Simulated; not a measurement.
Input:

End structure of the (101) surface of monoclinic ZrO2 in its 1x1 cell (cut with top plane 2 O + Zr, bottom plane 2 O + Zr), outermost plane spacing 0.24 Å in the ideal cut (in the relaxation 2 O–Zr bonds broke):

```xyz
42
Lattice="5.2418 0.0000 0.0000 0.0000 8.0770 0.0000 0.0000 0.0000 27.0000" Properties=species:S:1:pos:R:3 pbc="T T T"
O      1.5385     1.0749     7.9286
O      4.0984     6.2102     8.1907
Zr     0.3489     7.7165     8.5777
Zr     5.0405     4.4519     8.6499
O      1.4003     5.9811     8.6711
O      3.7990     2.9222     8.3022
O      1.1133     3.3177     9.7983
O      3.9986     0.2365     9.7679
Zr     2.5659     1.9178     9.4798
Zr     2.8697     6.4202    10.1344
O      1.3355     0.0132    10.3461
O      4.2483     4.8585    10.4075
O      1.6709     5.4059    11.5089
O      3.8544     2.2636    11.4774
Zr     0.2850     3.8870    11.8314
Zr     5.0038     0.5258    11.8466
O      1.2267     2.1153    12.2181
O      3.6300     7.0486    12.0069
O      1.0092     7.5428    13.2291
O      3.9645     4.3042    13.2384
Zr     2.4109     6.0923    13.4518
Zr     2.8309     2.4806    13.5482
O      1.2772     4.2688    13.7616
O      4.2326     1.0301    13.7709
O      1.6117     1.5244    14.9931
O      4.0151     6.4577    14.7819
Zr     0.2380    -0.0299    15.1534
Zr     4.9568     4.6859    15.1686
O      1.3874     6.3093    15.5226
O      3.5709     3.1671    15.4911
O      0.9935     3.7144    16.5925
O      3.9063     0.4827    16.6539
Zr     2.3721     2.1528    16.8656
Zr     2.6758     6.6552    17.5202
O      1.2432     0.2594    17.2321
O      4.1285     5.2553    17.2017
O      1.4428     5.6508    18.6978
O      3.8415     2.5918    18.3289
Zr     0.2012     4.1211    18.3501
Zr     4.8929     0.8565    18.4223
O      1.1433     2.3628    18.8093
O      3.7032     7.4980    19.0714
```

Slab: 42 atoms, O28Zr14, 10.8 Å thick at the start; k 5x3x1, smearing 0.025 eV, dipole-corrected; single point; on the structure that PBE left under its start's symmetry; no spin, no spin-orbit, no U.

Task: Predict the electron affinity (the ionisation potential less the bulk band gap) from r2SCAN, at the PBE geometry.

Result: 2.21 eV

Task: Give the ionisation potential (bulk valence edge below the top vacuum level) at the level r2SCAN, at the PBE geometry.

Result: 6.34 eV

Task: Predict the surface energy (mean of both faces) from r2SCAN, at the PBE geometry.

Result: 105 meV/Å^2
